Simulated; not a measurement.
Start from HgS in the zinc blende structure (space group F-43m, No. 216; a = 5.9918 Å). Axes: x, y, z lie along the cube axes.

Calculations: PBE, scalar-relativistic without spin-orbit coupling.

For the base:

| Quantity | Value |
|---|---|
| Shortest interatomic distance | 2.595 Å |

Now apply this change: uniaxial strain ε_xx = −1.40 %, all other strain components held at zero, atoms relaxed at fixed cell.

Problem. Predict the new energy relative to the base.

Solution. The energy goes up by 1.0 meV/atom.

Problem. How does this affect the shortest interatomic distance?

Solution. The shortest interatomic distance shrinks by 0.0121 Å to 2.582 Å.

No phonon test of stability was made. All final runs are without spin polarisation. Gaps under 0.05 eV, about the width of the smearing, are given as zero.
